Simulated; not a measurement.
**Al_Si in alpha quartz**

All values below come from PBE, PAW (plane waves to 420 eV). The supercell holds 243 host sites (3×3×3 repeats of a cell of 9 atoms), with a Γ-point k-point sampling for the final energies. Site at the start: the Si site. Charged cells carry a point-charge image correction with potential alignment at far atoms. Dielectric constants: PBE linear response of the host. Host gap at this level: 5.68 eV. A cell of this size leaves errors of a few tenths of an eV. PBE underestimates the host's gap, which shifts levels, and its self-interaction error delocalises holes: the neutral state here keeps a twofold axis, so its hole is shared between equivalent oxygens, whereas spin resonance finds it on a single oxygen next to Al at low temperature. The neutral formation energy and the (0/−1) level belong to this shared hole. Spin–orbit coupling is left out. Each state is the lowest found from its start.

Formation energies E_f are given with the Fermi level at the valence-band maximum. Chemical conditions: O-rich (Δμ(Si) = -8.33 eV, Δμ(Al) = -7.45 eV, bounded by corundum; only phases computed here count, gases as isolated molecules at 0 K); Si-rich (Δμ(Si) = 0.00 eV, Δμ(Al) = -1.20 eV, bounded by corundum; only phases computed here count, gases as isolated molecules at 0 K). Reference phases: Al: fcc Al, Si: silicon.

Charges with a result: +1, 0, −1. Others weren't obtained, and one of them could lie lower, also by skipping a charge.

```json
[
 {"charge": "+1*", "moment (μB)": "fractional", "point group": "–", "largest move off a lattice site (Å)": "0.16", "image correction with alignment (eV)": "–", "E_f, O-rich (eV)": "–", "E_f, Si-rich (eV)": "–", "above the lowest spin state (eV)": "0.00"},
 {"charge": "+1†", "moment (μB)": "not spin-polarised", "point group": "–", "largest move off a lattice site (Å)": "0.15", "image correction with alignment (eV)": "0.16", "E_f, O-rich (eV)": "–", "E_f, Si-rich (eV)": "–", "above the lowest spin state (eV)": "0.05"},
 {"charge": "0", "moment (μB)": "1.0", "point group": "C2", "largest move off a lattice site (Å)": "0.18", "image correction with alignment (eV)": "0.00", "E_f, O-rich (eV)": "1.56", "E_f, Si-rich (eV)": "3.64", "above the lowest spin state (eV)": "0.00"},
 {"charge": "−1", "moment (μB)": "not spin-polarised", "point group": "C2", "largest move off a lattice site (Å)": "0.20", "image correction with alignment (eV)": "0.29", "E_f, O-rich (eV)": "2.30", "E_f, Si-rich (eV)": "4.38", "above the lowest spin state (eV)": "0.00"}
]
```

* At this level the carrier isn't localised at the defect: at charge +1 holes occupy the valence band. Such a state is shallow or no state of the defect, and this cell gives it no level.

† A state of higher energy that isn't settled.

Point groups are those of the whole cell at tolerances of 0.03 and 0.1 Å ("near" where only the looser one holds); none is given for unsettled states.

Transition levels above the valence-band maximum: ε(0/−1) = 0.75 eV. On the lower envelope of the bound states, inside the gap: (0/−1) at 0.75 eV.

Flagged in the runs: a host whose relaxation on this sampling wasn't shown to rest, a strain field that reaches the edge of the cell, zone-centre sampling.

All states together cost roughly 2.9 core-hours.
